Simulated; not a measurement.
Cubic perovskite BaLiF₃

Computed with PBEsol (PAW).

Numerical settings: plane-wave cutoff 500 eV, 10×10×10 k mesh, Fermi–Dirac smearing 0.05 eV, scalar-relativistic PAW data made under PBE.

Cell (relaxed at this level):

```xyz
5
Lattice="3.9584 0.0000 0.0000 0.0000 3.9584 0.0000 0.0000 0.0000 3.9584" Properties=species:S:1:pos:R:3 pbc="T T T"
Ba     0.0000     0.0000     0.0000
Li     1.9792     1.9792     1.9792
F      1.9792     0.0000     1.9792
F      0.0000     1.9792     1.9792
F      1.9792     1.9792     0.0000
```

* **band gap**: 6.62 eV (on the SCF k mesh)

Note: the relaxation could not lower the start's symmetry, so the cell can be a saddle point above a distorted one.

Spin–orbit coupling is not included.

The computed numbers hold no vibrational or temperature effects.

Computing time: about 18 core-seconds (a rough figure).
